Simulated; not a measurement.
# BaAl4 (I4/mmm, No. 139)

Computed with PBE-D4 (PAW).

Settings: plane-wave cutoff 520 eV, scalar-relativistic PAW data made under PBE.

Cell (relaxed at this level):

```cif
data_Al8Ba2
_chemical_formula_sum 'Ba2 Al8'
_space_group_name_H-M_alt 'I4/mmm'
_space_group_IT_number 139
_space_group_name_Hall '-I 4 2'
_cell_length_a 4.51081
_cell_length_b 4.51081
_cell_length_c 11.23281
_cell_angle_alpha 90.000
_cell_angle_beta 90.000
_cell_angle_gamma 90.000
loop_
_atom_site_label
_atom_site_type_symbol
_atom_site_symmetry_multiplicity
_atom_site_Wyckoff_symbol
_atom_site_fract_x
_atom_site_fract_y
_atom_site_fract_z
_atom_site_occupancy
Ba1 Ba 2 a 0.00000 0.00000 0.00000 1
Al1 Al 4 d 0.00000 0.50000 0.25000 1
Al2 Al 4 e 0.00000 0.00000 0.38162 1
```
(The calculation used a cell of 5 atoms; values per cell refer to that cell.)

| Item | Result |
|---|---|
| c axis length | 11.233 Å |

Spin–orbit coupling is not included.

It cost about 15 core-minutes (a rough figure) of CPU time.
